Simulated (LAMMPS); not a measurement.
Film growth with the substrate temperature varied; first case: 320 Si atoms arriving one at a time, 3 ps apart with 0.2 eV each, on 1065 Å² of the (001) face of Si (diamond structure) held at 340 K.

Level of theory: classical MD, pair style sw, file Si.sw (LAMMPS).

```tsv
T (K)	crystalline share	film	roughness	height	below the old surface
340	0.50	partly crystalline	1.2 Å	6.3 Å	14 of 320
590	1.0	crystalline	1.4 Å	6.1 Å	13 of 320
840	0.83	crystalline	1.4 Å	6.1 Å	25 of 320
1100	0.91	crystalline	1.1 Å	6.1 Å	26 of 320
```

Caution: growth rates of MD are many orders above those of real deposition.

Caution: the (001) face starts bulk-cut, without dimer rows.
